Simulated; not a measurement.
Consider this model of liquid or glassy (it is in mid-quench) Si₂₄O₄₈Mo. The frame is taken from the quench, at a set temperature of 2537 K (mean kinetic temperature of the ramp that ends there 2862 K), run with the CHGNet potential and a short-range wall. O atoms were pushed apart under 1.9 Å during the dynamics, to hinder bonds among them. The volume is set by the preparation, not predicted. It is a model cell: composition and starting density were chosen by hand, and all elements were melted together. Formal charges leave 6 electrons over. Levels lie close to the Fermi energy in this frame, and no moments were tried. The stretch lasted under a few ps.

```
CELL_PARAMETERS angstrom
     10.33714     0.00000     0.00000
      0.00000    10.33714     0.00000
      0.00000     0.00000    10.33714
ATOMIC_POSITIONS crystal
  Si 0.41344 0.44380 0.25545
  Si 0.81480 0.46498 0.98376
  Si 0.51337 0.96456 0.32317
  Si 0.11890 0.88736 0.67334
  Si 0.77350 0.65937 0.58890
  Si 0.45480 0.29038 0.50343
  Si 0.98133 0.48042 0.55739
  Si 0.26444 0.66302 0.06422
  Si 0.59468 0.00977 0.05586
  Si 0.56000 0.31300 0.99488
  Si 0.98371 0.48154 0.25224
  Si 0.92736 0.07511 0.32384
  Si 0.87667 0.92564 0.53831
  Si 0.43122 0.48413 0.73495
  Si 0.32721 0.70629 0.66854
  Si 0.45549 0.81436 0.88830
  Si 0.04772 0.74134 0.13795
  Si 0.68367 0.66736 0.83721
  Si 0.03436 0.37901 0.75209
  Si 0.53611 0.67705 0.42522
  Si 0.25508 0.06950 0.46874
  Si 0.70124 0.13288 0.48694
  Si 0.14429 0.12743 0.88605
  Si 0.91650 0.00508 0.03590
  O  0.06413 0.42549 0.40803
  O  0.19899 0.71906 0.21072
  O  0.99980 0.09280 0.93522
  O  0.31663 0.52866 0.14691
  O  0.33979 0.18144 0.53610
  O  0.36707 0.72128 0.97933
  O  0.39767 0.32992 0.36074
  O  0.90817 0.09301 0.16948
  O  0.92608 0.91965 0.38749
  O  0.73181 0.82550 0.53823
  O  0.46157 0.96622 0.96883
  O  0.93718 0.64653 0.19291
  O  0.55553 0.58121 0.78834
  O  0.78366 0.62659 0.97379
  O  0.80433 0.16341 0.35290
  O  0.93812 0.33483 0.62978
  O  0.46819 0.56565 0.34519
  O  0.18038 0.74281 0.70248
  O  0.46987 0.33378 0.86788
  O  0.42795 0.80269 0.74612
  O  0.55137 0.81817 0.32073
  O  0.24237 0.15179 0.00398
  O  0.10586 0.50523 0.66338
  O  0.61443 0.78272 0.90345
  O  0.12765 0.68648 0.00008
  O  0.16383 0.97490 0.83984
  O  0.60519 0.24721 0.51428
  O  0.61640 0.01639 0.44840
  O  0.96826 0.91115 0.67308
  O  0.44216 0.42862 0.58036
  O  0.40702 0.73690 0.53758
  O  0.35895 0.01363 0.35508
  O  0.88284 0.60391 0.51015
  O  0.24241 0.96686 0.57556
  O  0.62095 0.61301 0.53346
  O  0.77971 0.61334 0.73062
  O  0.74010 0.98681 0.01118
  O  0.99388 0.87719 0.10126
  O  0.86236 0.41889 0.12703
  O  0.09693 0.09835 0.39051
  O  0.84083 0.10067 0.59539
  O  0.50804 0.37810 0.15567
  O  0.54782 0.02840 0.20134
  O  0.55666 0.16338 0.03507
  O  0.67865 0.39923 0.98985
  O  0.13948 0.25706 0.78560
  O  0.93212 0.42463 0.89863
  O  0.30970 0.57600 0.76584
  Mo 0.29095 0.34915 0.01261
```

These are PBE, scalar-relativistic without spin-orbit coupling (plane waves to 420 eV, PAW) values and carry that method's errors. Sampling: the zone centre alone; Fermi-Dirac width 0.1 eV; no spin polarisation. One k-point is coarse where levels lie close to the Fermi energy, as here: forces can move by some tenths of an eV/Å on a denser mesh.

What static pressure (without the ions' kinetic part) does the frame have on this sampling and cutoff?

-1.55 GPa

Predict the force on each atom.


| atom | Fx | Fy | Fz |
|---|---|---|---|
| Si1 | 0.32 | 2.03 | -0.18 |
| Si2 | 1.30 | 3.09 | 3.43 |
| Si3 | -3.25 | -0.04 | 8.44 |
| Si4 | 6.49 | 3.20 | 3.75 |
| Si5 | -7.67 | 5.00 | -3.06 |
| Si6 | -2.66 | -0.33 | -0.99 |
| Si7 | 3.29 | -2.48 | -4.08 |
| Si8 | -3.28 | -1.63 | 6.15 |
| Si9 | -2.46 | 2.74 | -2.78 |
| Si10 | -3.03 | -2.12 | 3.68 |
| Si11 | -0.53 | -0.24 | -2.96 |
| Si12 | 4.32 | -0.20 | 0.46 |
| Si13 | -3.72 | 2.47 | 1.30 |
| Si14 | 3.93 | -1.58 | 1.61 |
| Si15 | 1.60 | 1.32 | -0.31 |
| Si16 | 2.12 | 3.66 | 6.32 |
| Si17 | 3.43 | -2.77 | -0.38 |
| Si18 | 0.05 | -4.10 | 5.07 |
| Si19 | -0.45 | -0.32 | 3.00 |
| Si20 | -4.70 | 4.08 | -0.40 |
| Si21 | -1.41 | 1.27 | -5.86 |
| Si22 | 6.30 | 0.21 | -0.43 |
| Si23 | 0.09 | -2.37 | -0.50 |
| Si24 | -1.16 | 0.58 | 2.35 |
| O25 | -3.48 | 2.46 | 1.05 |
| O26 | -1.01 | 1.41 | -0.68 |
| O27 | -3.67 | 0.03 | 1.19 |
| O28 | 0.04 | -1.59 | -1.31 |
| O29 | 1.34 | 1.91 | 1.17 |
| O30 | 3.88 | 1.57 | -1.99 |
| O31 | -0.20 | -0.04 | 0.23 |
| O32 | 1.08 | -0.79 | -0.65 |
| O33 | -0.66 | 0.88 | 0.61 |
| O34 | 4.95 | -1.46 | 2.38 |
| O35 | 1.25 | -3.73 | -0.98 |
| O36 | 0.74 | -1.26 | 1.83 |
| O37 | -1.20 | -1.93 | -0.46 |
| O38 | -1.63 | -1.11 | -2.64 |
| O39 | -2.15 | 0.70 | 3.02 |
| O40 | -0.27 | 2.56 | 0.16 |
| O41 | 0.02 | -0.62 | -1.40 |
| O42 | -2.50 | 2.57 | -1.64 |
| O43 | -2.56 | 2.19 | -2.05 |
| O44 | -1.71 | 0.71 | -2.52 |
| O45 | 0.11 | -5.65 | 1.87 |
| O46 | 0.65 | 3.17 | 0.12 |
| O47 | -2.99 | -1.47 | 0.64 |
| O48 | -1.15 | 2.23 | 0.09 |
| O49 | -2.68 | -0.45 | -1.36 |
| O50 | 0.57 | -1.12 | -4.36 |
| O51 | -0.98 | 2.06 | 0.82 |
| O52 | -2.56 | -1.99 | -1.61 |
| O53 | -1.15 | -1.35 | -2.04 |
| O54 | -0.41 | 0.19 | 3.55 |
| O55 | 0.26 | -2.16 | -2.57 |
| O56 | 0.89 | -0.57 | 0.39 |
| O57 | 4.78 | -3.09 | -1.78 |
| O58 | -4.02 | -4.28 | 4.16 |
| O59 | 3.98 | -0.37 | 0.71 |
| O60 | 2.17 | 0.40 | 0.41 |
| O61 | 3.89 | -0.57 | -0.11 |
| O62 | -1.83 | 2.82 | -1.78 |
| O63 | 1.96 | 0.56 | 3.23 |
| O64 | 0.29 | 0.00 | 0.34 |
| O65 | -3.29 | -3.26 | -3.01 |
| O66 | 0.61 | -1.11 | -3.36 |
| O67 | 2.25 | 1.19 | -3.76 |
| O68 | 1.48 | 2.39 | -1.85 |
| O69 | 0.79 | 0.24 | -2.04 |
| O70 | -1.03 | 1.05 | 0.45 |
| O71 | 4.08 | -1.97 | -5.55 |
| O72 | 1.18 | -1.12 | -1.27 |
| Mo73 | 1.01 | -1.71 | 0.68 |
(forces in eV/Å)
